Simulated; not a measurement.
Data:

End structure of Ta on a Ni site (middle of the slab) in a 3x3 cell of the 1x1 (111) surface of fcc Ni, ferromagnetic:

```yaml
crystal:
  lattice:
    - [7.46572, 0.00000, 0.00000]
    - [-3.73286, 6.46550, 0.00000]
    - [0.00000, 0.00000, 25.50000]
  atoms:
    - { symbol: Ni, position: [0.11111, 0.22222, 0.38155] }
    - { symbol: Ni, position: [0.11111, 0.55556, 0.38155] }
    - { symbol: Ni, position: [0.11111, 0.88889, 0.38155] }
    - { symbol: Ni, position: [0.44444, 0.22222, 0.38155] }
    - { symbol: Ni, position: [0.44444, 0.55556, 0.38155] }
    - { symbol: Ni, position: [0.44444, 0.88889, 0.38155] }
    - { symbol: Ni, position: [0.77778, 0.22222, 0.38155] }
    - { symbol: Ni, position: [0.77778, 0.55556, 0.38155] }
    - { symbol: Ni, position: [0.77778, 0.88889, 0.38155] }
    - { symbol: Ta, position: [0.22222, 0.11111, 0.46127] }
    - { symbol: Ni, position: [0.22299, 0.44817, 0.46155] }
    - { symbol: Ni, position: [0.22299, 0.77483, 0.46155] }
    - { symbol: Ni, position: [0.55851, 0.11034, 0.46155] }
    - { symbol: Ni, position: [0.55851, 0.44817, 0.46155] }
    - { symbol: Ni, position: [0.55556, 0.77778, 0.46133] }
    - { symbol: Ni, position: [0.88517, 0.11034, 0.46155] }
    - { symbol: Ni, position: [0.88889, 0.44444, 0.46072] }
    - { symbol: Ni, position: [0.88517, 0.77483, 0.46155] }
    - { symbol: Ni, position: [0.99593, 0.99797, 0.54322] }
    - { symbol: Ni, position: [0.00004, 0.33330, 0.54124] }
    - { symbol: Ni, position: [0.00004, 0.66674, 0.54124] }
    - { symbol: Ni, position: [0.33537, 0.99797, 0.54322] }
    - { symbol: Ni, position: [0.33537, 0.33740, 0.54322] }
    - { symbol: Ni, position: [0.33450, 0.66725, 0.54220] }
    - { symbol: Ni, position: [0.66608, 0.99883, 0.54220] }
    - { symbol: Ni, position: [0.66659, 0.33330, 0.54124] }
    - { symbol: Ni, position: [0.66608, 0.66725, 0.54220] }
    - { symbol: Ni, position: [0.11078, 0.22255, 0.62102] }
    - { symbol: Ni, position: [0.11106, 0.55553, 0.62016] }
    - { symbol: Ni, position: [0.11078, 0.88823, 0.62102] }
    - { symbol: Ni, position: [0.44511, 0.22255, 0.62102] }
    - { symbol: Ni, position: [0.44547, 0.55760, 0.62217] }
    - { symbol: Ni, position: [0.44547, 0.88787, 0.62217] }
    - { symbol: Ni, position: [0.77781, 0.22228, 0.62016] }
    - { symbol: Ni, position: [0.77781, 0.55553, 0.62016] }
    - { symbol: Ni, position: [0.77573, 0.88787, 0.62217] }
```

Model: 36-atom slab, 6.0 Å thick at the start (thin: gaps and levels are the slab's own), 5x5x1 mesh, Fermi-Dirac 0.1 eV, dipole correction, 9 atoms held, the rest relaxed; held to the start's symmetry, so lower structures may exist; spin-polarised, no spin-orbit, no U.

What work function of the top face does PBE give?

5.08 eV

What formation energy against fcc Ni, ferromagnetic, bcc Ta does PBE give?

-1.13 eV

Estimate the change of the step from the bottom to the top vacuum level, against the clean slab that PBE returns for this input.

0.032 eV

What change of the work function does PBE give?

0.002 eV
